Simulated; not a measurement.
The parent structure is MoTe2 in the 2H-MoS2 type structure (space group P6_3/mmc, No. 194; a = 3.497 Å, c = 13.696 Å; layered, stacked along the Cartesian z axis).

The other end (x = 1) is MoS2 (space group P6_3/mmc, No. 194; layered, stacked along the Cartesian z axis): 17.31 Å³/atom, gap 0.78 eV.

Method: PBE-D3(BJ) (plane waves to 420 eV, PAW, scalar-relativistic without spin-orbit coupling).

For the base:

| Item | Value |
|---|---|
| Band gap | 0.60 eV |
| Volume per atom | 24.17 Å³ |

Perturbation: a fraction x = 0.5 of the Te sites is given to S, ordered in a cell of 12 atoms (starting symmetry Pm) and fully relaxed.

Tabulated Pauling electronegativity and covalent radius: Te 2.10, 1.38 Å; S 2.58, 1.05 Å.

Starting cell:

```xyz
12
Lattice="-1.6613 -2.8775 0.0000 -4.9840 2.8775 0.0000 0.0000 0.0000 -13.0145" Properties=species:S:1:pos:R:3 pbc="T T T"
Mo    -1.6613    -0.9592    -3.2536
Mo    -3.3227     1.9183    -3.2536
Mo    -4.9840     0.9592    -9.7608
Mo    -1.6613     0.9592    -9.7608
S     -1.6613    -0.9592   -11.4875
Te    -3.3227     1.9183   -11.4875
S     -4.9840     0.9592    -4.9803
S     -1.6613     0.9592    -4.9803
Te    -4.9840     0.9592    -1.5269
Te    -1.6613     0.9592    -1.5269
Te    -1.6613    -0.9592    -8.0341
S     -3.3227     1.9183    -8.0341
```

Task: What happens to the mean first-shell distances?

Result: The mean first-shell distances is Te–Mo 2.712 Å (end compound 2.716 Å), S–Mo 2.413 Å (end compound 2.400 Å).

Task: What does the calculation give for the band gap after the change?

Result: The band gap falls by 0.23 eV, from 0.60 eV to 0.37 eV.

Task: How does this affect the mixing energy?

Result: The mixing energy is +39 meV/atom.

Task: How does this affect the gap character?

Result: The gap character (in this cell's own zone, which can be folded) comes out as indirect, Γ → k = (-1/2, 0.200, 0) in the reciprocal basis of the relaxed cell (longer in-plane axis first; the starting cell above lists its in-plane axes in the other order).

Task: What does the calculation give for the volume per atom after the change?

Result: The volume per atom drops by 3.30 Å³ to 20.87 Å³.

Each cell is one ordered arrangement of few atoms, which overstates ordering effects compared with a random alloy. With Te present, leaving out spin-orbit coupling can change the band edges. No phonon test of stability was made. The D3 term's C6 switches between coordination references near this geometry, which can add small steps to energies. k-point labels follow each cell's own Brillouin zone.

The program is an electronic-structure code.
